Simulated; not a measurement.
A thermal frame of free sheet of monolayer 1T SnS2, cell Sn16S32, with vacuum along z. These are PBE (plane waves, PAW) values and carry that method's errors.

```json
{
  "plane_wave_cutoff": "420 eV",
  "k-points": "Γ only",
  "spin": "not polarised; no spin-orbit coupling"
}
```

A check of the k-sampling: on the last frame of the same run a denser mesh moved the PBE forces by 0.032 eV/Å rms and the free energy by -21 meV/atom.

```xyz
48
Lattice="14.8046 0.0000 0.0000 -7.4023 12.8211 0.0000 0.0000 0.0000 15.9568" Properties=species:S:1:pos:R:3:forces:R:3 pbc="T T T"
S    -0.2528    2.1465    9.9614   0.301   1.424   1.326
S     1.6847    1.2739    6.8677  -0.055  -0.458   0.791
Sn   -0.3786    0.4161    8.4216   1.113  -0.952  -0.674
S    -1.9821    5.5264   10.4106   0.387   0.260  -0.873
S    -0.3120    4.2045    6.9295  -0.467   0.914   0.477
Sn   -2.0709    3.4995    8.8617   0.321  -0.101  -0.638
S    -3.8160    8.8604   10.4702  -0.108   0.067  -0.868
S    -1.6878    7.7144    7.3664  -1.151  -0.326   0.853
Sn   -3.8869    6.9311    8.7689   0.705  -1.142  -0.184
S    -5.7119   12.0753   10.0838   0.546  -0.009  -0.057
S    -3.3020   10.6932    7.2056  -1.644   0.878   0.520
Sn   -5.5186   10.0076    8.6624   0.045  -0.803  -0.330
S     3.3427    2.6982    9.8992   0.129  -0.627  -0.626
S     4.9929    1.3211    7.0071   1.425  -0.476   0.432
Sn    3.5573    0.1277    8.6248  -0.499   1.101   0.300
S     1.9083    5.6340    9.8775  -0.009  -0.729   0.315
S     3.7128    4.5954    6.8204   0.137   0.572  -0.064
Sn    1.7523    3.6222    7.9072   0.752  -1.440   1.096
S     0.0840    8.9672   10.2598  -0.095  -0.668  -0.180
S     1.5015    7.7279    7.0255   0.872  -0.396   0.289
Sn   -0.0402    6.6396    8.9148  -1.061   1.039  -0.242
S    -1.8624   12.0672   10.5687  -0.275   0.140  -2.128
S    -0.2559   10.6725    7.1589  -0.077   1.151  -0.332
Sn   -1.9120    9.9106    9.0519   0.600  -0.775   0.954
S     7.4288    2.4104    9.7827  -0.700  -0.639   0.125
S     9.0239    1.0076    6.9818  -0.015   0.445  -0.267
Sn    7.1516    0.0391    8.4856   0.238   1.172   0.666
S     5.4561    5.6871   10.2534  -0.340   0.036  -1.549
S     7.1152    4.5286    7.0086   0.637  -0.014   0.366
Sn    5.4043    3.3733    8.5391   0.268   0.654   0.326
S     3.5346    8.9025    9.8896   0.037  -0.809   0.276
S     5.5259    7.7428    7.0505   0.142   0.430  -0.056
Sn    3.6593    6.7097    8.3771  -0.189   0.167   0.325
S     1.7505   11.8830   10.0394  -0.705  -0.024  -0.186
S     3.6522   10.7060    6.8879   0.210   0.744   0.246
Sn    1.7707    9.8998    8.3071   0.016  -1.172   0.823
S    10.7787    2.4712   10.0097   0.049  -0.507   0.002
S    12.6402    1.2541    7.0818  -1.224   0.048  -0.236
Sn   10.7638   -0.0302    8.4877   1.417   1.338  -0.765
S     9.0405    5.6455    9.9857   0.394   0.033  -0.520
S    11.2238    4.5963    7.0509  -0.558   0.043   0.616
Sn    9.2913    3.4190    8.2488  -1.163   0.489  -0.185
S     7.3682    8.7644    9.9535   0.130   2.140   1.871
S     9.3884    7.8664    7.0378  -0.509   0.432   0.770
Sn    7.1721    6.8459    8.7078   0.318  -3.153  -1.256
S     5.2862   11.9675   10.0580   0.174   0.720   0.374
S     7.4059   11.0296    7.2821  -0.397  -0.284  -0.713
Sn    5.4710    9.9841    8.7358  -0.117  -0.935  -1.211
```

Problem. At which temperature was this frame sampled?
A) 2490 K
B) 1460 K
C) 860 K
D) 510 K

Solution. C, 860 K. The rms force component is 0.77 eV/Å.
